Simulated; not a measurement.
Defect migration in Ga2S3 (Cc): interstitial H, charge state +1. The step: H moves alone to another site; the atom moves 1.18 Å along (0.00, -0.11, -0.13) of the unit cell; the moving atom starts with neighbours S at 1.40 Å and ends with S at 1.38 Å. A PBE band (plane-wave PAW, the Γ point alone, 80 host sites, 27 SCF runs with any check of the saddle's order, static, no finite-size correction) gives a forward barrier of 0.14 eV. The saddle point's order was not checked. The charge state is imposed; whether it is stable for some Fermi level was not computed. Sites that were not tried may lie lower.

Single points at the band's start and saddle point can refine it. Rough cost of one point, in units of the band's mean SCF on the same machine:

| Level | Cost of one point |
|---|---|
| PBE, a 2×2×2 k-point mesh shifted by half a step | about 9 |
| r2SCAN at 500 eV, the Γ point alone | about 3 |

Task: Which of these move the barrier by more than 0.1 eV, and how far does each move it?

Result: Not one does. PBE, a 2×2×2 k-point mesh shifted by half a step: +0.01 eV; r2SCAN at 500 eV, the Γ point alone: +0.04 eV. Each functional is compared with PBE at the same k-points.

The program is a first-principles code.
